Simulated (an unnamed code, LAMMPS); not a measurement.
## Σ25 (001) twist, annealed from start 1, in Si (diamond structure)

Cell 19.34 × 19.34 × 29.36 Å, Si532, 532 atoms. Prepared with modified Tersoff potential of Kumagai et al. (Si.tersoff.mod) run with LAMMPS: 40 ps at 1250 K, cooling over 40 ps and minimisation with the cell free along the normal, at the potential's lattice parameter; then scaled to the PBE one. 

Level of theory: PBE, support functions at accuracy medium on the grid of 420 eV (PAW; the unnamed code).

Basis: localised support functions (accuracy medium) on a full density matrix. k-points: zone centre alone; occupations: Fermi-Dirac, 0.020 eV; spin polarisation not allowed. Scalar-relativistic, no spin-orbit coupling.

Geometry partly relaxed: the largest remaining force component is 0.255 eV/Å.

* **energy over the perfect crystal(s), per atom**: 0.108 eV/atom
* **boundary energy (mean of two; the reference samples k-space alike but not identically)**: 1.23 J/m²
* **electronic character of the cell**: no gap resolved at this smearing
* **coordination (neighbours within 2.820 Å)**: 1.1 % 3-fold, 97.2 % 4-fold, 1.5 % 5-fold, 0.2 % 6-fold
* **Si-Si bonds, mean ± spread**: 2.383 ± 0.052 Å
* **bond angles, mean ± spread**: 109.1° ± 8.7°
* **pressure**: -0.59 GPa
* **cost of the final run**: about 23 core-minutes (a rough figure), 15 SCF iterations, 12 GiB
